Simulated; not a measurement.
An ideal cubic perovskite cell is held by its symmetry; such compounds can tilt or shift off centre at room temperature.

 Where the default PAW files enter, the runs use the earlier of the program's two default sets.

Given:

```
CsPbBr3
1.0
    5.94863     0.00000     0.00000
    0.00000     8.41263     0.00000
    0.00000     4.20632     4.20632
Cs Pb Br
1 1 3
Direct
  0.00000   0.00000   0.00000
  0.50000   0.50000   0.00000
  0.00000   0.50000   0.00000
  0.50000   0.00000   0.50000
  0.50000   0.50000   0.50000
```

Space group of this cell: Pm-3m, cubic perovskite. The cell is taken as given.

Method: r2SCAN (plane waves, PAW).

The current runs along the normal of the first two printed vectors; no spin-orbit coupling. Scaled by the factor s: the length along the current (ions clamped). The meshes follow the cell: 6×8×8 and 6×4 across at s = 0.97, 8×8×8 and 6×4 across at s = 1.00, 6×8×8 and 6×4 across at s = 1.03.

```tsv
s	mean pressure (GPa)	slowest mid-gap decay constant κ (1/Å)
0.97	0.6	0.133
1.00	-0.1	0.143
1.03	-0.7	?
```

**Question.** Take the slope of the slowest mid-gap decay constant κ against ln s from the two given rows, extrapolate to s = 1.03, and say what the run there gives.

**Answer.** Slope = (0.133 − 0.143) / ln 0.97 = 0.328 1/Å. The line gives 0.143 + (0.328) × ln 1.03 = 0.153 1/Å. The run gives 0.152 1/Å, which agrees with the line within the rounding of the given values.
